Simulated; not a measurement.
Base system: NaI in the rock salt structure (space group Fm-3m, No. 225; a = 6.528 Å). Axes: x, y, z lie along the cube axes.

Calculations: PBE (plane waves to 420 eV, PAW, no SOC).

For the base:

Pressure: 0.01 GPa
Valence-band top at Γ: 0.00, 0.00, 0.00 eV

Perturbation: compressive biaxial strain of 2.50 % in the plane normal to [001], as in epitaxy on a mismatched substrate; the out-of-plane cell vector and the atoms relax.

**Question.** What happens to the pressure?

**Answer.** The pressure (mean of the normal stresses, compression positive) rises by 0.66 GPa (0.01 GPa → 0.67 GPa).

**Question.** Predict the new ratio −ε⊥/ε∥.

**Answer.** The ratio −ε⊥/ε∥ comes out as 0.58.

**Question.** What does the calculation give for the valence-band top at Γ after the change?

**Answer.** The valence-band top at Γ (three highest levels, from the VBM) goes from 0.00, 0.00, 0.00 eV to 0.00, -0.04, -0.04 eV.

Spin-orbit coupling, missing from the scalar runs, can matter with I. The levels and masses belong to the bands next to the band gap. Whether these cells are dynamically stable was not tested.

The program is a first-principles code.
